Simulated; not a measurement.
Start from ZrO$_{2}$ (space group Pca2_1, No. 29; a = 5.324 Å, b = 5.098 Å, c = 5.128 Å). Axes: x, y, z lie along a, b, c of the conventional cell.

All numbers come from PBE (PAW; 420 eV plane waves; spin-orbit coupling left out).

Base values:

The shortest interatomic distance comes out as 2.045 Å.

Modification: uniaxial strain ε_zz = −3.58 %, all other strain components held at zero; the atoms relax in the strained cell.

### Question
Predict the new energy relative to the base, shortest interatomic distance, stress and largest internal atomic displacement.

### Answer
The energy grows by 16 meV/atom; the shortest interatomic distance falls by 0.007 Å, from 2.045 Å to 2.038 Å; the stress (xx, yy, zz, yz, xz, xy; compression positive) is (3.57, 4.21, 12.43, 0.00, 0.00, 0.00) GPa; the largest internal atomic displacement amounts to 0.096 Å.

Whether these cells are dynamically stable was not tested. This is not the structure that ZrO2 has at room temperature and ambient pressure.
